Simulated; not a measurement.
## A hop, run in both directions, of interstitial H in wurtzite BeO with all lengths changed by -1 %, charge state +1

Defect: interstitial H in wurtzite BeO with all lengths changed by -1 %, charge state +1. Method: PBE, PAW (plane waves to 420 eV).

Settings: 72 host sites, the strained lattice (strain from the relaxed PBE one, atoms relaxed), a 2×2×2 k-point mesh shifted by half a step along c, smearing 0.01 eV, spin-restricted, no image-charge correction. No zero-point or tunnelling terms. The charge state is imposed; whether it is stable for some Fermi level was not computed. Sites that were not tried may lie lower.

| Route | Start site over the lowest site run (eV) | Hop (Å) | Forward barrier (eV) | Backward barrier (eV) | Neighbours at the start | Neighbours at the saddle | Saddle order |
|---|---|---|---|---|---|---|---|
| several atoms move together, H the farthest | 0.00 | 1.19 | 0.44 | 0.04 | Be at 1.75, Be at 2.11, 2 Be at 2.13; O at 0.97, O at 2.10, 2 O at 2.14 Å | Be at 1.78, Be at 1.79, Be at 1.90; O at 0.99, O at 1.90, O at 2.05, O at 2.12 Å | not checked |
| several atoms move together, H the farthest | 0.40 | 1.20 | 0.04 | 0.44 | 2 Be at 1.76, Be at 1.92, Be at 2.19; O at 1.00, O at 1.82, O at 1.83 Å | Be at 1.77, Be at 1.79, Be at 1.91; O at 0.99, O at 1.90, O at 2.06, O at 2.11 Å | not checked |

Paths come from climbing-image nudged elastic band runs. The two rows are the same kind of hop run in opposite directions, not rival routes: the forward barrier of one is the backward barrier of the other.
